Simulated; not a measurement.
Model: Si(100) 2x1 dimer surface, one row of 4 dimers, 5 layers, bottom layer H-capped and fixed, every top atom capped by H; cell 7.7 x 15.3 Å; one H replaced by OH; about 5 Å thick over the host's atoms, 24 atoms held; the lower dihydride is canted and the layers over it are shifted sideways by a few tenths of an Å, alike in all states. Method: PBE-D3(BJ) (plane waves to 420 eV, PAW). k mesh 2 x 1 x 1. The slab states were run without spin polarisation. No spin-orbit coupling. Slab thickness, cell and mesh are as stated and are not converged limits. Each barrier is the saddle point's height over the relaxed start (climbing-image NEB, finished by a saddle search where needed); no vibrational corrections are included. A partial Hessian shows a single imaginary mode at the top, within the atoms moved. The ends were relaxed from one prepared geometry each.

Step: HfCl4 exchanges a ligand with a surface O-H group and HCl forms.

Start:

```csv
atom,x (Å),y (Å),z (Å)
Si(34),4.050,8.345,7.540
O(63),4.721,8.547,9.131
H(64),4.910,9.479,9.358
Hf(a0),5.136,7.361,11.057
Cl(a1),5.538,9.606,11.719
Cl(a2),5.554,6.384,13.129
Cl(a3),6.784,6.280,9.792
Cl(a4),2.981,6.510,10.685
```

End:

```
atom    x (Å)   y (Å)   z (Å)
------  -----  ------  ------
Si(34)  4.043   8.298   7.575
O(63)   4.603   8.224   9.182
H(64)   5.835   9.605   9.418
Hf(a0)  4.740   7.296  10.866
Cl(a1)  6.832  10.399   9.722
Cl(a2)  4.785   8.866  12.572
Cl(a3)  6.700   6.043  10.819
Cl(a4)  2.859   5.963  11.132
```

Task: Give the geometry at the top of the path.

Result: 
```
atom    x (Å)  y (Å)  z (Å)
------  -----  -----  -----
Si(34)   4.05   8.35   7.57
O(63)    4.67   8.50   9.14
H(64)    5.72   9.41   9.46
Hf(a0)   5.04   7.58  10.90
Cl(a1)   6.71   9.83  10.38
Cl(a2)   4.84   8.52  13.02
Cl(a3)   6.80   6.09  10.65
Cl(a4)   3.13   6.25  10.85
```
It lies 0.57 eV over the start.
